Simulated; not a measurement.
# A computed series for InSb: point defects

Base system: a 16-atom supercell of InSb in the rock salt structure (space group Fm-3m, No. 225) at its relaxed geometry.

```
InSb
1.0
    0.00000     6.08800     6.08800
    6.08800     0.00000     6.08800
    6.08800     6.08800     0.00000
Sb In
8 8
Direct
  0.00000   0.00000   0.00000
  0.00000   0.00000   0.50000
  0.00000   0.50000   0.00000
  0.00000   0.50000   0.50000
  0.50000   0.00000   0.00000
  0.50000   0.00000   0.50000
  0.50000   0.50000   0.00000
  0.50000   0.50000   0.50000
  0.25000   0.25000   0.25000
  0.25000   0.25000   0.75000
  0.25000   0.75000   0.25000
  0.25000   0.75000   0.75000
  0.75000   0.25000   0.25000
  0.75000   0.25000   0.75000
  0.75000   0.75000   0.25000
  0.75000   0.75000   0.75000
```

One neutral defect a cell, atoms relaxed at fixed cell.

Calculations: r2SCAN/PAW, scalar-relativistic without spin-orbit coupling.

Candidates:
(a) Sb vacancy
(b) Sb on a In site (antisite)
(c) Ta on a In site

Q: Order them by largest displacement of a host atom from its site in the perfect cell, highest first.

A: (c) Ta on a In site (0.21 Å), (a) Sb vacancy (0.11 Å), (b) Sb on a In site (antisite) (0.01 Å)

The supercell is small and neutral, with no finite-size correction: defects see their images. Each relaxation kept the symmetry of its starting cell; stability was not tested. This is not the ambient-pressure structure of InSb.
